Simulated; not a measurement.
Structure of amorphous silicon (Si64) (periodic cell):

```xyz
64
Lattice="10.8265 0.0000 0.0000 0.0000 10.8265 0.0000 0.0000 0.0000 10.8265" Properties=species:S:1:pos:R:3 pbc="T T T"
Si     7.2003     9.4608     4.1329
Si     7.4420     3.9026     3.9269
Si     1.0636     1.8487     0.8072
Si     5.2214     3.3382     7.6408
Si     0.3228     5.6224     1.3656
Si     0.4359     2.6724     4.6449
Si     1.4977     0.7439     9.5859
Si    10.1435     8.2747     1.7736
Si     2.3875     5.0706     7.4717
Si     7.8955     4.4930     9.8344
Si     2.0010     3.9695     1.4508
Si     4.2031    10.0191     6.4985
Si     3.0886     8.0456     0.0241
Si     1.5432     6.7440     3.7416
Si     9.0366     9.4422     8.0474
Si     7.1500     5.9600     2.7818
Si     2.4158     6.8399     5.9278
Si     1.4043     8.1689     9.2704
Si     2.1734     8.8577     7.0613
Si     5.7189     9.2499     2.1808
Si    10.3922     5.2633     3.7457
Si     2.0413     0.0790     2.1427
Si     3.1396     2.8519     6.7217
Si     4.2335     4.6420     1.2941
Si     5.1105    10.6615     8.5392
Si     7.7066     5.6900     7.7060
Si     8.8195     7.5906    10.7967
Si     1.6842     0.6315     4.3652
Si    10.2360     4.1887     6.1597
Si     4.2983     0.3251     1.4557
Si     7.9167     3.9873     6.1841
Si     0.5597     9.7356     5.5813
Si     9.1775     2.3493     3.4837
Si     7.3031     9.4143     0.4050
Si    10.4282     7.5148     5.0726
Si     1.6705     8.4414     1.9586
Si     0.4417     4.0281     8.2923
Si    10.4506     6.7030     9.2536
Si     6.9357     1.9185     6.5531
Si     6.0625     7.3201     7.7661
Si    10.6721     9.8964     9.7353
Si     6.8443     9.2038     8.9767
Si     4.5214     6.5850     4.9567
Si     6.4634     1.6910     8.8148
Si     8.2478     0.6830     4.9720
Si     8.6549     7.6850     3.5155
Si     4.5517     5.5747     8.2987
Si     9.4713     7.2071     7.2298
Si     2.0172     4.2627     3.7524
Si     4.9000     6.7265     2.6693
Si     4.1345     4.2424     4.9543
Si     9.4071    10.3374     0.8797
Si     0.9245     1.8101     7.4919
Si     4.7438     6.2522    10.5361
Si     5.3741     2.4904     1.4633
Si     9.5040     1.8292     1.2082
Si     3.5363    10.3505    10.2261
Si     3.8508     1.1507     5.1743
Si    10.1668     4.5907    10.2686
Si     7.3947     2.4041     0.0453
Si     5.4218     2.6049     3.8455
Si     9.8700     0.3258     6.6532
Si     5.7816     8.4189     5.7356
Si     7.0808     6.1316     0.4344
```

Calculation: PBE, scalar-relativistic without spin-orbit coupling (plane waves to 420 eV, PAW).

A CHGNet melt-quench gave the starting glass, which DFT then relaxed. It is the lowest in DFT energy of 2 quenches. It is a model cell: composition and starting density were chosen by hand, and all elements were melted together. No dispersion term was used. Its density started from a set value of 2.35 and ended at 2.35 g/cm³. The quench (nominally 58 K/ps over its main leg) was far faster than any real one, so the model tends to hold more defects than a real film. One small periodic cell is one sample of the glass; other quenches scatter about these values. The volume was held where the preparation left it, at a PBE pressure of 0.4 GPa. Stress components on the final sampling reach 2.0 GPa. On a 2×2×2 Γ-centred mesh force components of up to 0.18 eV/Å stay, since the relaxation ran on one k-point at (1/4, 1/4, 1/4).

Neighbours within Si-Si 2.72 Å count as bonded.

Give the coordination numbers, mean bond lengths and angles.


```yaml
Mean coordination of Si: 4.06 (1 with 3, 58 with 4, 5 with 5)
Mean Si-Si bond: 2.396 Å (spread 0.074 Å, 130 counted)
Bond angle at Si: mean 107.6°, spread 17.6°
```

Which atoms depart from the most common coordination of their element?

Si5 has 3 (Si11 2.36 Å, Si59 2.39 Å, Si21 2.52 Å); Si14 has 5 (Si17 2.36 Å, Si36 2.46 Å, Si21 2.47 Å, Si35 2.48 Å, Si49 2.53 Å); Si21 has 5 (Si14 2.47 Å, Si5 2.52 Å, Si35 2.61 Å, Si29 2.65 Å, Si49 2.65 Å); Si23 has 5 (Si4 2.33 Å, Si58 2.41 Å, Si51 2.46 Å, Si9 2.46 Å, Si53 2.57 Å); Si35 has 5 (Si46 2.37 Å, Si48 2.38 Å, Si32 2.47 Å, Si14 2.48 Å, Si21 2.61 Å); Si49 has 5 (Si11 2.32 Å, Si6 2.41 Å, Si51 2.43 Å, Si14 2.53 Å, Si21 2.65 Å).
